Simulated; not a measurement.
## Effect of biaxial strain −1.50 %, plane normal [001], relaxed out of plane on C

The reference is C in the diamond structure (space group Fd-3m, No. 227; a = 3.572 Å). Axes: x, y, z lie along the cube axes.

The change: compressive biaxial strain of 1.50 % in the plane normal to [001], as in epitaxy on a mismatched substrate; the out-of-plane cell vector and the atoms relax.

Method: PBE, PAW, cutoff 420 eV, spin-orbit coupling left out. k-mesh 16×16×16 (Γ-centred); smearing 0.05 eV (Fermi–Dirac).

* **Volume per atom**: 5.55 Å³ (base 5.69 Å³)
* **Space group**: I4_1/amd (No. 141) (base Fd-3m (No. 227))
* **Shortest interatomic distance**: 1.533 Å (base 1.547 Å)
* **Energy relative to the base (free energy F)**: +9.4 meV/atom
* **Band gap**: 3.94 eV (base 4.13 eV)
* **Gap character**: indirect, Γ → Γ–X (75 % along)
* **Smallest direct gap**: 5.48 eV (base 5.58 eV)
* **Electron mass**: 1.6 mₑ along k, 0.29 mₑ across (off the special points) (base 1.7 mₑ along k, 0.29 mₑ across (off the special points))
* **Valence-band top at Γ (three highest levels, from the VBM)**: 0.00, 0.00, -0.30 eV (base 0.00, 0.00, 0.00 eV)
* **Valley order (the lowest conduction-band minima on the path, energy above the VBM, named in the base's zone)**: a point along [100], about 1.3 Å⁻¹ from Γ 3.94 eV; a point along [001], about 1.3 Å⁻¹ from Γ 4.39 eV (base a point along ⟨100⟩, about 1.2 Å⁻¹ from Γ 4.13 eV)
* **Out-of-plane strain**: +0.36 %
* **Ratio −ε⊥/ε∥**: 0.24
* **Mean in-plane stress (compression positive)**: +18.2 GPa

Cost of the whole job for the changed cell (relaxation, final SCF and bands): very roughly 12 core-seconds.

Masses are band curvatures over ±0.01 Å⁻¹ around the edge. Along k means along the line from Γ to the band edge. Whether these cells are dynamically stable was not tested. Labels are those of the standard path for the cell's own space group.
